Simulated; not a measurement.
The starting structures come from a database of crystals and need not be the phases stable at ambient conditions.

 Where the default PAW files enter, the runs use the earlier of the program's two default sets.

## Evanescent states of Na2PdC2 (P-3m1, not sure to be the ambient phase, 5 atoms a cell, 18.6 Å³ an atom, -2 GPa at this level) along the normal of (001)

These are PBEsol (plane waves, PAW) values and carry that method's errors.

No gap correction and no spin-orbit coupling.

Energies count from the valence-band top; κ is the least over a 12×12 mesh across the current.

| E (eV) | κ (1/Å) | where |
|---|---|---|
| 0.03 | 0.049 | Γ |
| 0.09 | 0.083 | Γ |
| 0.15 | 0.098 | off Γ |
| 0.21 | [?] | off Γ |
| 0.27 | [?] | off Γ |
| 0.33 | [?] | off Γ |
| 0.39 | 0.098 | off Γ |
| 0.45 | [?] | off Γ |
| 0.51 | [?] | off Γ |
| 0.57 | 0.083 | off Γ |
| 0.63 | [?] | off Γ |
| 0.69 | 0.063 | off Γ |
| 0.75 | 0.046 | off Γ |
| 0.81 | 0.007 | off Γ |

Some entries are withheld; supply them.


- 0.21, κ (1/Å): 0.100
- 0.27, κ (1/Å): 0.100
- 0.33, κ (1/Å): 0.099
- 0.45, κ (1/Å): 0.094
- 0.51, κ (1/Å): 0.090
- 0.63, κ (1/Å): 0.075
